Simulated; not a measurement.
Starting geometry of a relaxation of a model of amorphous C64, as a machine-learned potential (CHGNet) and a short ab initio anneal left it, thermal displacements included (the thermostat lags, so the frame can be far hotter than the set 300 K). It is a model cell: composition and starting density were chosen by hand, and all elements were melted together.

```
C
1.0
    8.37575     0.00000     0.00000
    0.00000     8.37575     0.00000
    0.00000     0.00000     8.37575
C
64
Direct
  0.81223   0.79131   0.84421
  0.95939   0.21210   0.82980
  0.79697   0.96470   0.88171
  0.30834   0.61880   0.12381
  0.69801   0.42556   0.22097
  0.84842   0.46041   0.16301
  0.23653   0.93910   0.42686
  0.18542   0.35620   0.91734
  0.63706   0.65713   0.01593
  0.98012   0.76703   0.78263
  0.86434   0.08642   0.77754
  0.32555   0.40213   0.52351
  0.82754   0.04871   0.61487
  0.80076   0.00126   0.05569
  0.84400   0.90339   0.37731
  0.62255   0.98937   0.81763
  0.36734   0.38341   0.26177
  0.94657   0.01776   0.11693
  0.88363   0.57023   0.03529
  0.89566   0.91327   0.54127
  0.35715   0.70102   0.96927
  0.33492   0.39008   0.68104
  0.67278   0.96147   0.14627
  0.38704   0.96324   0.34032
  0.96733   0.95397   0.26773
  0.54713   0.83467   0.80289
  0.03395   0.84681   0.61992
  0.88818   0.33937   0.41753
  0.31900   0.27534   0.98044
  0.45086   0.84800   0.67026
  0.42690   0.21552   0.87934
  0.04780   0.15046   0.09061
  0.68783   0.90053   0.29966
  0.47267   0.28064   0.72573
  0.58565   0.27280   0.47258
  0.53468   0.89690   0.37763
  0.01318   0.33722   0.52692
  0.72899   0.31925   0.38138
  0.51422   0.73739   0.94363
  0.04910   0.60947   0.04193
  0.51294   0.01106   0.10015
  0.05680   0.25558   0.97013
  0.08186   0.68807   0.89354
  0.02156   0.31284   0.68879
  0.64525   0.03835   0.64093
  0.24463   0.70120   0.83249
  0.58744   0.52299   0.12863
  0.18689   0.81847   0.56395
  0.17824   0.13815   0.21533
  0.78262   0.68667   0.97175
  0.30764   0.22527   0.16776
  0.53689   0.93399   0.55475
  0.14742   0.57715   0.18196
  0.95892   0.42686   0.28290
  0.10154   0.48292   0.31405
  0.28407   0.76956   0.69107
  0.39985   0.06562   0.19968
  0.57135   0.19745   0.61578
  0.18093   0.36650   0.75118
  0.44299   0.34596   0.41945
  0.43588   0.51850   0.18535
  0.16241   0.40764   0.46158
  0.52396   0.08450   0.93618
  0.11708   0.03011   0.33467
```

Level of theory: PBE-D3(BJ), scalar-relativistic without spin-orbit coupling (plane waves to 420 eV, PAW). Sampling: one k-point at (1/4, 1/4, 1/4); Fermi-Dirac width 0.05 eV; no spin polarisation. The cell may change its volume, not its shape.

Cut-offs for bonds: C-C 1.76 Å.

What does the relaxation do?

The energy falls by 245 meV/atom in 13 steps, and the largest force component goes from 7.47 to 0.013 eV/Å. The run converged. The volume changes by +7.9 %, to 633.8 Å³ (the energy change holds a step of up to some meV/atom where a fresh plane-wave basis is taken at the new cell). Stress components of up to 11.6 GPa stay. Mean coordination at one set of cut-offs (metal atoms count anions alone where O, N, F or Cl are present): C 3.06 to 3.06.

How do the atoms move (Å, apart from the cell's own change and a common shift)?


| atom | dx | dy | dz |
|---|---|---|---|
| C4 | 0.09 | -0.50 | -0.51 |
| C53 | 0.16 | -0.29 | -0.52 |
| C8 | 0.00 | -0.57 | -0.04 |
| C21 | 0.01 | -0.37 | -0.31 |
| C22 | -0.12 | -0.42 | -0.14 |
| C36 | 0.02 | 0.32 | 0.32 |
| C48 | -0.06 | 0.39 | 0.07 |
| C55 | 0.14 | -0.16 | -0.34 |
| C38 | -0.05 | 0.39 | 0.02 |
| C12 | -0.15 | -0.30 | -0.18 |
| C33 | -0.06 | 0.27 | 0.25 |
| C61 | -0.01 | -0.26 | -0.25 |
| C17 | 0.24 | -0.23 | -0.14 |
| C5 | 0.07 | 0.33 | 0.11 |
| C25 | -0.08 | 0.22 | 0.25 |
| C42 | -0.13 | -0.25 | -0.13 |
| C35 | 0.04 | 0.31 | 0.01 |
| C13 | -0.15 | -0.14 | 0.23 |
| C6 | 0.04 | 0.29 | 0.09 |
| C59 | 0.02 | -0.30 | 0.00 |
| C18 | -0.17 | 0.08 | 0.21 |
| C1 | 0.22 | 0.05 | 0.16 |
| C29 | 0.00 | -0.25 | 0.08 |
| C56 | 0.05 | 0.25 | -0.07 |
| C40 | 0.04 | -0.04 | -0.26 |
| C43 | 0.09 | -0.04 | -0.24 |
| C58 | 0.04 | 0.23 | 0.09 |
| C45 | -0.04 | 0.18 | 0.17 |
| C52 | -0.03 | 0.12 | 0.20 |
| C34 | -0.17 | -0.16 | 0.02 |
| C41 | 0.16 | 0.17 | 0.05 |
| C62 | -0.02 | -0.05 | -0.22 |
| C47 | 0.02 | 0.17 | 0.15 |
| C28 | 0.01 | 0.22 | -0.06 |
| C26 | -0.11 | 0.08 | 0.16 |
| C14 | -0.04 | -0.17 | 0.10 |
| C19 | 0.10 | 0.15 | 0.10 |
| C49 | -0.18 | -0.02 | -0.10 |
| C15 | -0.04 | 0.16 | 0.11 |
| C39 | -0.04 | -0.14 | -0.13 |
| C51 | 0.04 | -0.19 | -0.04 |
| C31 | 0.14 | -0.09 | 0.10 |
| C20 | -0.09 | 0.12 | 0.11 |
| C2 | -0.05 | 0.00 | -0.18 |
| C30 | -0.07 | 0.10 | 0.14 |
| C23 | -0.06 | -0.05 | 0.16 |
| C7 | -0.05 | 0.17 | 0.02 |
| C16 | 0.03 | 0.03 | 0.17 |
| C63 | 0.12 | 0.03 | 0.11 |
| C32 | -0.06 | -0.14 | -0.01 |
| C24 | 0.00 | 0.12 | 0.09 |
| C44 | 0.12 | -0.07 | -0.06 |
| C11 | 0.07 | -0.06 | 0.10 |
| C3 | -0.07 | 0.02 | 0.12 |
| C27 | -0.10 | 0.05 | 0.08 |
| C46 | 0.02 | 0.07 | -0.10 |
| C37 | 0.05 | 0.10 | -0.05 |
| C9 | -0.07 | 0.00 | 0.09 |
| C57 | 0.08 | 0.00 | 0.08 |
| C60 | -0.02 | 0.01 | -0.10 |
| C54 | 0.01 | 0.07 | -0.05 |
| C10 | 0.01 | 0.05 | -0.04 |
| C64 | 0.02 | -0.01 | -0.05 |
| C50 | 0.02 | -0.04 | 0.01 |
